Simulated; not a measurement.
The starting structures come from a database of crystals and need not be the phases stable at ambient conditions.

By PBEsol, the system below comes out a metal.

## Open channels of W (Fm-3m, fcc (Cu type), 1 atom a cell, 16.1 Å³ an atom, -2 GPa at this level) against energy

These are PBEsol (plane waves, PAW) values and carry that method's errors.

Direction: normal of (111); mesh across the current 42×42; rigid bands, no spin-orbit coupling.

```json
[
 {"E − E_F (eV)": "-1.4", "G/A (10¹⁵ S/m²)": "1.8"},
 {"E − E_F (eV)": "-1.2", "G/A (10¹⁵ S/m²)": "2.0"},
 {"E − E_F (eV)": "-1.0", "G/A (10¹⁵ S/m²)": "2.0"},
 {"E − E_F (eV)": "-0.8", "G/A (10¹⁵ S/m²)": "1.8"},
 {"E − E_F (eV)": "-0.6", "G/A (10¹⁵ S/m²)": "___"},
 {"E − E_F (eV)": "-0.4", "G/A (10¹⁵ S/m²)": "1.6"},
 {"E − E_F (eV)": "-0.2", "G/A (10¹⁵ S/m²)": "1.6"},
 {"E − E_F (eV)": "0.0", "G/A (10¹⁵ S/m²)": "1.6"},
 {"E − E_F (eV)": "0.2", "G/A (10¹⁵ S/m²)": "1.5"},
 {"E − E_F (eV)": "0.4", "G/A (10¹⁵ S/m²)": "1.4"},
 {"E − E_F (eV)": "0.6", "G/A (10¹⁵ S/m²)": "1.4"},
 {"E − E_F (eV)": "0.8", "G/A (10¹⁵ S/m²)": "1.3"},
 {"E − E_F (eV)": "1.0", "G/A (10¹⁵ S/m²)": "1.3"},
 {"E − E_F (eV)": "1.2", "G/A (10¹⁵ S/m²)": "1.4"},
 {"E − E_F (eV)": "1.4", "G/A (10¹⁵ S/m²)": "1.6"}
]
```

Task: Fill in the missing entries.

Result: 
- -0.6, G/A (10¹⁵ S/m²): 1.7
